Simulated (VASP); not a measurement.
BN: transverse stress against strain

BN (zinc blende, F-43m, 5.869 Å³/atom and stress up to 0.28 GPa in the relaxed cell, cube axes along x, y and z) under a strain ε along a cube axis (axis z), the other axes held. PBEsol in VASP (plane waves, PAW), 600 eV, 14×14×14 Γ-centred mesh, Gaussian smearing 0.05 eV; ions are relaxed, or left where forces stay under 0.02 eV/Å, within the symmetry of each cell. Stress is positive for a compressed cell.

Here s stands for strain and y for stress xx.

```
strain (%)  stress xx (GPa)
----------  ---------------
-1.50                  2.68
-1.00                  1.65
-0.50                  0.66
0.00                  -0.28
0.50                  -1.18
1.00                  -2.03
1.50                  -2.84
3.00                      ?
```

Taking a straight line for y over the 7 complete rows: Means: s 0, y -0.191. About the means, the sum of products is -12.880 and the sum of squares of s is 7.0000; the slope is their ratio. Least squares gives y = -0.191 - 1.8400·s. Residuals (row less fit): 0.111, 0.001, -0.069, -0.089, -0.069, 0.001, 0.111; standard error 0.092 (degrees of freedom: 5). The slope gives the elastic constant C12 = 184 ± 3 GPa (± standard error of the fit, which holds the terms cut off).

Predict the withheld y at s = 3.00 from the fit, and compare with the calculation.

y = -0.191 - 1.8400 × 3.0 = -5.711 GPa. The calculation gives -5.03 GPa, 0.681 GPa above the prediction (8.8 % of the range of y in the table). The row lies outside the fitted rows, so this is an extrapolation. From the scatter of the fitted rows alone, a prediction at this place has a standard error of 0.143 GPa, so the miss is 4.8 times that.

A polynomial of degree 2 through the 12 other runs of the series gives -5.01 there, so most of the miss is curvature that the fit leaves out. Rows are the converged runs of the series near zero and its far end, less any whose ions stayed unrelaxed beside relaxed ones; series whose fitted rows scatter by over a few per cent of the range, as at a crossing or softening among them, aren't shown in this form. Most that stay on the fit to the last digits aren't either.
